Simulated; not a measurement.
Cost and result by functional for the adsorption energy of Cl on the 1x1 (001) surface of tetragonal WSi2 (cut with top plane Si), one in a 2x2 cell, started at the site 'top Si', in the program (plane waves, PAW). Single points on the PBE structure, on one kind of machine; costs are rough ratios of the slab run's core time (references not counted) to the cheapest single point. r2SCAN's cost holds its higher cutoff (500 against 420 eV). The yardstick is r2SCAN, the highest level run here, not a measurement.

Set-up: 25 atoms, 6.4 Å thick at the start under the adsorbate (thin: gaps and levels are the slab's own); mesh 5x5x1; 0.1 eV smearing; dipole correction on; 12 atoms held, the rest relaxed; start symmetry kept, larger cells not searched; no spin, no spin-orbit, no U, no dispersion correction. At the end it is bonded to Si. In PBE it is, or lies within 0.03 eV of, the lowest of the starts that converged. These notes are the PBE run's. Adsorption energies are against ½ Cl2(g). A negative adsorption energy means that the adsorbate is more stable on the surface than in its reference.

```
functional                     relative cost  adsorption energy (eV)  less r2SCAN (eV)
-----------------------------  -------------  ----------------------  ----------------
RPBE                                       1                   -2.08              0.28
r2SCAN                                     2                   -2.37              0.00
PBE (the relaxed run's value)              –                   -2.19              0.18
```

Of the other levels, PBE lies closest to r2SCAN (0.18 eV) and RPBE furthest (0.28 eV). Differences are of unrounded values. Closeness to the yardstick is no proof of accuracy.

The program is a first-principles code.
